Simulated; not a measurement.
**La2O3 under a change: x(Ba) = 0.25, 10 atoms, Pm**

Base system: La2O3 (space group P-3m1, No. 164; a = 3.935 Å, c = 6.126 Å).

The other end (x = 1) is Ba2O3 (space group P-3m1, No. 164; ferromagnetic; a hypothetical phase, not in the database extracts checked): 20.38 Å³/atom, gap zero; this end may not be an ambient phase.

Perturbation: a fraction x = 0.25 of the La sites is given to Ba, ordered in a cell of 10 atoms (starting symmetry Pm) and fully relaxed.

Computed with r2SCAN, without spin-orbit coupling. k-mesh 8×12×7 (Γ-centred); smearing 0.05 eV (Fermi–Dirac), for the changed cell.

The volume per atom goes up by 1.04 Å³, from 16.43 Å³ to 17.47 Å³ and the density falls by 0.408 g/cm³, from 6.58 g/cm³ to 6.18 g/cm³. The shortest interatomic distance shrinks by 0.073 bohr (4.471 bohr → 4.398 bohr) and the band gap goes from 4.23 eV to zero. The deviation of the volume from the linear (Vegard-type) interpolation comes out as +0.3 %.

Final structure:

```yaml
crystal:
  lattice:
    - [6.20751, 0.00000, 0.00000]
    - [0.00000, 3.90936, 0.00000]
    - [-0.19117, 0.00000, 7.20075]
  atoms:
    - { symbol: La, position: [0.75573, 0.00000, 0.33544] }
    - { symbol: Ba, position: [0.77168, 0.50000, 0.84394] }
    - { symbol: La, position: [0.24734, 0.50000, 0.16254] }
    - { symbol: La, position: [0.26160, 0.00000, 0.64339] }
    - { symbol: O, position: [0.00457, 0.00000, 0.06139] }
    - { symbol: O, position: [0.01976, 0.50000, 0.46681] }
    - { symbol: O, position: [0.36320, 0.00000, 0.33472] }
    - { symbol: O, position: [0.30685, 0.50000, 0.82800] }
    - { symbol: O, position: [0.63136, 0.50000, 0.17628] }
    - { symbol: O, position: [0.63790, 0.00000, 0.64750] }
```

The magnetic state is the one reached from the starting moments; the real material's order can differ, and small cells can't hold many antiferromagnetic ones. A trial with spin polarisation found a lower state for one case, which could not be relaxed; the values given are those without spin. These are small ordered cells, not random alloys; other orderings at the same x differ. Stability against distortions was not tested. Spin-polarised in the final run: Ba2O3; the other runs are not. An odd electron count without spin: BaLa3O6. BaLa3O6 has a high density of states at the Fermi level and may be magnetic at this level.
